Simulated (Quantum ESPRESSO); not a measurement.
Input and output of a self-consistent single point for YOF (R-3m, 6 atoms in the cell) (Quantum ESPRESSO).

Method: PBEsol, GBRV 1.5 ultrasoft (PBESOL) pseudopotentials (plane waves; Quantum ESPRESSO).

```
CELL_PARAMETERS angstrom
      1.91418     1.10515     6.35078
     -1.91418     1.10515     6.35078
      0.00000    -2.21030     6.35078
ATOMIC_POSITIONS crystal
  Y  0.74157 0.74157 0.74157
  Y  0.25843 0.25843 0.25843
  O  0.62117 0.62117 0.62117
  O  0.37883 0.37883 0.37883
  F  0.13052 0.13052 0.13052
  F  0.86948 0.86948 0.86948
```

Reference input (self-consistent single point, DFT, PBEsol, plane waves, GBRV 1.5 ultrasoft (PBESOL) pseudopotentials): ecutwfc = 40 Ry; ecutrho = 320 Ry; occupations = smearing; smearing = fermi-dirac; degauss = 0.000734986 Ry; potentials = {Y: y_pbesol_v1.4.uspp.F.UPF, O: o_pbesol_v1.2.uspp.F.UPF, F: f_pbesol_v1.4.uspp.F.UPF}; K_POINTS = automatic 8 8 8 0 0 0; conv_thr = 1e-10 Ry. This run's input differs from it in these lines:

```diff
@@ -33,3 +33,3 @@
 K_POINTS automatic
-8 8 8  0 0 0
+5 5 5  0 0 0
 CELL_PARAMETERS angstrom
```

Output (repeated stretches shortened):

```
     Self-consistent Calculation

     iteration #  1     ecut=    40.00 Ry     beta= 0.70

     total energy              =    -347.16166560 Ry
     estimated scf accuracy    <       1.51669278 Ry

     iteration #  2     ecut=    40.00 Ry     beta= 0.70

     total energy              =    -347.15507222 Ry
     estimated scf accuracy    <       3.72076749 Ry

     iteration #  3     ecut=    40.00 Ry     beta= 0.70

     total energy              =    -347.90550503 Ry
     estimated scf accuracy    <       0.11227250 Ry

   [... 7 blocks of this kind left out ...]

     iteration # 11     ecut=    40.00 Ry     beta= 0.70

     total energy              =    -347.92081496 Ry
     estimated scf accuracy    <          1.6E-09 Ry

     iteration # 12     ecut=    40.00 Ry     beta= 0.70
     End of self-consistent calculation

     the Fermi energy is     9.5833 ev

!    total energy              =    -347.92081496 Ry
     estimated scf accuracy    <          4.8E-11 Ry
     smearing contrib. (-TS)   =       0.00000000 Ry
     internal energy E=F+TS    =    -347.92081496 Ry

     convergence has been achieved in  12 iterations

     Forces acting on atoms (cartesian axes, Ry/au):

     atom    1 type  1   force =     0.00000000    0.00000000   -0.00943586
     atom    2 type  1   force =     0.00000000    0.00000000    0.00943586
     atom    3 type  2   force =     0.00000000    0.00000000    0.00278945
     atom    4 type  2   force =     0.00000000   -0.00000000   -0.00278945
     atom    5 type  3   force =     0.00000000    0.00000000   -0.00166590
     atom    6 type  3   force =     0.00000000    0.00000000    0.00166590

     Total force =     0.014113     Total SCF correction =     0.000023

          total   stress  (Ry/bohr**3)                   (kbar)     P=      -60.02
  -0.00041199   0.00000000  -0.00000000          -60.61        0.00       -0.00
   0.00000000  -0.00041199  -0.00000000            0.00      -60.61       -0.00
   0.00000000   0.00000000  -0.00040004            0.00        0.00      -58.85

   JOB DONE.
```

The run converged in 12 iterations. Against the reference run the free energy stays essentially unchanged (within 1 meV/atom), the pressure stays at -6.00 GPa, the largest force stays at 0.243 eV/Å and the gap on the mesh goes from 4.978 to 5.120 eV.

The starting cell comes from a database of computed structures (which also holds hypothetical and non-ambient phases and stackings), without a prior relaxation at this level. Its lattice was rescaled by a random factor within 2.5 % of one. With a pressure of about -6 GPa the cell is away from its equilibrium volume at this level. Another mesh or the band path of this cell gives a smaller gap, so this value is not converged in the mesh.

Cost on one core of a shared machine: roughly 70 s.
